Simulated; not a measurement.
# Ag: response to strain

Take Ag in the fcc (Cu type) structure (space group Fm-3m, No. 225; a = 4.1489 Å; relaxed with 0.1 eV smearing) as the base. Axes: x, y, z lie along the cube axes.

Strains are applied to the cell and any free atomic positions relax.

Calculations: unnamed code, PBE, PAW, cutoff 420 eV, no spin-orbit coupling, earlier PAW set.

Candidates:
(a) isotropic strain +1.46 %
(b) isotropic strain −2.46 %
(c) tensor shear ε_yz = −2.82 %

Notes on the quantities. energy relative to the base: free energy F.

### Question
Order them by energy relative to the base, lowest first.

### Answer
(c) tensor shear ε_yz = −2.82 % (+7.2 meV/atom), (a) isotropic strain +1.46 % (+9.1 meV/atom), (b) isotropic strain −2.46 % (+31 meV/atom)

Whether these cells are dynamically stable was not tested.
